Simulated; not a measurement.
NaF (rock salt), cut as (100) film, 2 layers, bare; geometry relaxed with PBE. The relaxation kept the symmetry of its start, so a lower minimum of less symmetry isn't excluded. The in-plane lattice is held at the bulk value. The smallest surface cell admits no reconstruction. With PBE the gap on the k-mesh of the run is 5.49 eV. k-points: Γ-centred 8×8×1 mesh; occupations: Fermi-Dirac, 0.020 eV; spin polarisation not allowed. Scalar-relativistic, no spin-orbit coupling.

Question: What gap does HSE06 give on the same geometry and mesh?

Answer: 7.35 eV, wider by 1.86 eV. The lowest empty level lies near the vacuum level and may be a loosely bound state.
